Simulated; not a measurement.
Subject: the formation energy of KC16 (P6/mmm) from the elements. Reaction: K (bcc) + 16 C (graphite) → KC16 (P6/mmm). The sign is products less reactants. The value is per atom of the solid.

KC16 (P6/mmm), 17 atoms in the cell; this is a structure built by hand that this text hasn't matched to a measured one, k-point mesh 8×8×4 on the run's own vectors.
```yaml
crystal:
  lattice:
    - [0.00000, 4.28790, 2.47562]
    - [0.00000, -4.28790, 2.47562]
    - [8.61567, 0.00000, 0.00000]
  atoms:
    - { symbol: C, position: [0.82856, 0.99534, 0.69031] }
    - { symbol: C, position: [0.49501, 0.82857, 0.69029] }
    - { symbol: C, position: [0.82857, 0.49501, 0.69029] }
    - { symbol: C, position: [0.49501, 0.32823, 0.69028] }
    - { symbol: C, position: [0.32845, 0.99511, 0.69121] }
    - { symbol: C, position: [0.99534, 0.82856, 0.69031] }
    - { symbol: C, position: [0.32823, 0.49501, 0.69028] }
    - { symbol: C, position: [0.99511, 0.32845, 0.69121] }
    - { symbol: K, position: [0.66143, 0.66143, 0.00000] }
    - { symbol: C, position: [0.82856, 0.99534, 0.30969] }
    - { symbol: C, position: [0.49501, 0.82857, 0.30971] }
    - { symbol: C, position: [0.82857, 0.49501, 0.30971] }
    - { symbol: C, position: [0.49501, 0.32823, 0.30972] }
    - { symbol: C, position: [0.32845, 0.99511, 0.30879] }
    - { symbol: C, position: [0.99534, 0.82856, 0.30969] }
    - { symbol: C, position: [0.32823, 0.49501, 0.30972] }
    - { symbol: C, position: [0.99511, 0.32845, 0.30879] }
```

K (bcc, Im-3m), 1 atom in the cell, k-point mesh 16×16×16 on the run's own vectors. Conventional cell: a = 5.1737 Å, b = 5.1737 Å, c = 5.1737 Å, α = 90.00°, β = 90.00°, γ = 90.00°.

C (graphite, P6₃/mmc), 4 atoms in the cell, k-point mesh 18×18×6 on the run's own vectors. Conventional cell: a = 2.465 Å, b = 2.465 Å, c = 6.742 Å, α = 90.00°, β = 90.00°, γ = 120.00°.

Computed with an electronic-structure code (plane waves, PAW), the program's default PAW set, cutoff 420 eV, 500 eV for r2SCAN. The structures are at rest with PBE+D3(BJ); other levels are single points on them. Neutral cells; Fermi-Dirac smearing of at most 0.10 eV in the solids, energies taken to zero width. The lattices are those relaxed with PBE+D3(BJ), so at other levels the solids can be strained, which adds to the spread. Larger cells are relaxed on a coarser mesh till forces fall under 0.03 eV/Å, which some starts already meet. A dispersion term (D3(BJ), or D4 for r2SCAN) was computed beside these levels and is taken off wherever the name lacks it. Static lattices, no vibrational contributions. The structures are the rest points that the relaxations reached, not proven lowest.

Problem. What is the computed value (PBE)?

Solution. -0.02 eV/atom, for K (bcc) + 16 C (graphite) → KC16 (P6/mmm).

Problem. How does the value move with the functional?

Solution. 
| Method | value (eV/atom) | less PBE |
|---|---|---|
| PBE+D3(BJ) | 0.00 | 0.02 |
| r2SCAN | -0.03 | -0.01 |

The levels span 0.03 eV/atom, from r2SCAN (-0.03) to PBE+D3(BJ) (0.00).

The program is a code for electronic structure.
